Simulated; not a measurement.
Input:

```xyz
2
Lattice="3.7132 0.0000 0.0000 -1.8566 3.2158 0.0000 0.0000 0.0000 17.2731" Properties=species:S:1:pos:R:3 pbc="T T T"
As     1.8566     1.0719     9.3180
As     0.0000     2.1438     7.9551
```

Calculation: PBE with spin-orbit coupling, rigid bands (plane waves, PAW). Condition of this run: biaxial strain +3 % with spin-orbit coupling. How the cell was made: cell and atoms relaxed with PBE, then loaded as said.

What conductivity effective mass do dilute electrons have at 300 K?

0.095 mₑ.

What conductivity effective mass do dilute holes have at 300 K?

2.9 mₑ.

And the band gap?

1.57 eV at this level; semilocal functionals usually fall short of the measured gap.

Rigid bands, one relaxation time for all states, no polarons.
